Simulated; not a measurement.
System: ZrSiO4 (I4₁/amd, No. 141). Method: r²SCAN (PAW).

Run with plane-wave cutoff 560 eV, 8×8×8 k mesh, Fermi–Dirac smearing 0.01 eV, scalar-relativistic PAW data made under PBE.

Computed at the level's own relaxed cell.

Question: Estimate the band gap, lattice parameter a and lattice parameter c that the calculation returns.

Answer: 
- band gap = 5.25 eV (on the SCF k mesh)
- lattice parameter a = 6.623 Å
- lattice parameter c = 5.989 Å

Measured, for comparison: band gap 6 eV (temperature not stated, not corrected to a static lattice, experimental value as cited; as tabulated in Pruneda and Artacho (2005), arXiv:cond-mat/0410737).

Spin–orbit coupling is not included.

Static lattice: no zero-point or thermal effects.
